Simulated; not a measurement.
Consider SiC in the zinc blende structure (space group F-43m, No. 216).

```
CELL_PARAMETERS angstrom
      0.00000     2.18988     2.18988
      2.18988     0.00000     2.18988
      2.18988     2.18988     0.00000
ATOMIC_POSITIONS crystal
  C  0.75000 0.75000 0.75000
  Si 0.00000 0.00000 0.00000
```

Cartesian axes are those of the cell as printed.

All numbers come from PBE, without spin-orbit coupling.

Free-standing slabs (2 atom(s) a layer) normal to [110] with 15 Å of vacuum; in-plane cell held at bulk.

One change was made to it. Results:

```json
[
 {"quantity": "band gap", "base": "1.37 eV", "after": "zero"},
 {"quantity": "shortest interatomic distance", "base": "1.896 Å", "after": "1.681 Å"}
]
```

Question: Which of these changes matches the shifts?
A) 4 layers
B) 7 layers
C) 1 layer

Answer: C, 1 layer. For comparison, the shortest interatomic distance in the other runs: 4 layers gives 1.787 Å; 7 layers gives 1.783 Å.

Whether these cells are dynamically stable was not tested. The final runs are not spin-polarised. A zero or small gap of SiC can be the functional's error rather than a property of the material.
